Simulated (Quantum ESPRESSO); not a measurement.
**Convergence study of the SCF threshold for BP (R3m, 2 atoms in the cell)**

```xyz
2
Lattice="0.0000 2.2814 2.2814 2.2814 0.0000 2.2814 2.2814 2.2814 0.0000" Properties=species:S:1:pos:R:3 pbc="T T T"
B      0.0289     0.0289     0.0289
P      1.1407     1.1407     1.1407
```

Computed with PBE, SSSP 1.1.2 efficiency (PBE) pseudopotentials (plane waves; Quantum ESPRESSO).

Base settings: ecutwfc = 40 Ry; ecutrho = 320 Ry; occupations = smearing; smearing = fermi-dirac; degauss = 0.0036749 Ry; potentials = {B: b_pbe_v1.4.uspp.F.UPF, P: P.pbe-n-rrkjus_psl.1.0.0.UPF}; K_POINTS = automatic 9 9 9 0 0 0; conv_thr = 1e-10 Ry; mixing_beta = 0.5.

The mesh stays at the base's, so the ladder's end is converged at best in this setting alone.

Only quantities that move along the ladder and can be compared are tabulated.

The count of work is k-points × plane waves × bands × iterations; it is no time. 

The starting cell has typed, rounded lattice constants, without a prior relaxation at this level. Its lattice was rescaled by up to half a per cent. One atom was moved a little off its site on purpose. In the base run, forces exceed 1 eV/Å.

| conv_thr | free energy less the last step's (meV/atom) | pressure (GPa) | gap on the mesh (eV) | count of work / last |
|---|---|---|---|---|
| 0.0073 Ry | 1.05 | 0.51 | 1.087 | 0.25 |
| 0.00073 Ry | 0.09 | -1.60 | 1.032 | 0.33 |
| 7.3e-05 Ry | 0.09 | -1.60 | 1.032 | 0.33 |
| 7.3e-06 Ry | 0.00 | -1.27 | 1.041 | 0.50 |
| 7.3e-07 Ry | 0.00 | -1.27 | 1.041 | 0.50 |
| 7.3e-08 Ry | 0.00 | -1.24 | 1.042 | 0.58 |
| 7.3e-09 Ry | 0.00 | -1.25 | 1.042 | 0.67 |
| 7.3e-10 Ry | 0.00 | -1.24 | 1.042 | 0.75 |
| 1e-10 Ry | 0.00 | -1.24 | 1.042 | 0.83 |
| 7.3e-12 Ry | 0.00 | -1.24 | 1.042 | 0.83 |
| 7.3e-14 Ry | 0.00 | -1.24 | 1.042 | 1.0 |

Coarsest conv_thr that holds the free energy within 0.5 meV/atom of the last step, with all finer ones: 0.00073 Ry, at 0.33 of the last step's count of work; the step before is off by 1.1 meV/atom.

Coarsest conv_thr that holds the pressure within 0.05 GPa of the last step, with all finer ones: 7.3e-06 Ry; the step before is off by 0.36 GPa.

Coarsest conv_thr that holds the gap on the mesh within 0.02 eV of the last step, with all finer ones: 0.00073 Ry, at 0.33 of the last step's count of work; the step before is off by 0.045 eV.

Two neighbours can agree and both be off: 0.00073 Ry and 7.3e-05 Ry differ by 0.00 GPa in the pressure, yet lie about 0.36 GPa from the last step.
